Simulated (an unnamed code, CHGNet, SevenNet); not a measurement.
## BaTiO3 (P6₃/mmc, No. 194, 30 atoms in the cell; start mp-5933): properties by level of theory

```
level (code)     lattice parameter a (Å)  c axis length (Å)
---------------  -----------------------  -----------------
CHGNet 0.3.0                       5.784                  …
SevenNet-0                         5.788                  …
PBEsol (unnamed code)                        …                  …
```

What belongs in the gaps?


- CHGNet 0.3.0, c axis length (Å): 14.116
- SevenNet-0, c axis length (Å): 14.098
- PBEsol (unnamed code), lattice parameter a (Å): 5.687
- PBEsol (unnamed code), c axis length (Å): 13.877

Caveats: the relaxation could not lower the start's symmetry, so the cell can be a saddle point above a distorted one (all three levels). The unnamed code's density-functional and Hartree–Fock values are scalar-relativistic unless marked +SOC, with PAW data made under PBE.

Static lattice: no zero-point or thermal effects.

A start named mp-… is a Materials Project structure, which need not be a measured phase.
